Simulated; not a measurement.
An input (PBE, PAW, cutoff 420 eV, no spin-orbit coupling):

Input:
```yaml
crystal:
  lattice:
    - [4.402070085, 0, 0]
    - [0, 4.402070085, 0]
    - [2.2010350425, -2.2010350425, 3.2295089774]
  atoms:
    - { symbol: Cl, position: [0, 0, 0] }
    - { symbol: K, position: [0.5, 0.5, 0] }
basis: { ecutwfc: 420, ecutrho_ratio: 4, xc_grid: 2, fft_grid_basis: typed }
kpoints: { mp_grid: { grid: [9, 9, 9] } }
hamiltonian:
  xc: pbe
  dispersion: none
  pseudopotentials: { kind: paw }
scf: { occupations: { method: fermi_dirac, width: 0.05 } }
relax: { f_tol: 0.005, max_steps: 50, cell: { stress_tol: 0.01, fix: [a, b, gamma] } }
output: { forces: true, stress: true }
checkpoint: { write: state.ck, write_every: 1000 }
```

**Question.** Which symmetry and how many k-points will the program report, and about how many plane waves at Γ?

**Answer.** Space group I4/mmm (ITA 139) with 16 operations, k-points 75 of 729, and 1243 plane waves at Γ.

**Question.** And the final pressure?

**Answer.** 0.79 GPa (compression positive).

The cells carry an imposed strain or load. Stability against distortions was not tested. The cell was made from KCl in the rock salt structure (space group Fm-3m, No. 225) by this change: biaxial strain −2.44 %, plane normal [001], relaxed out of plane.
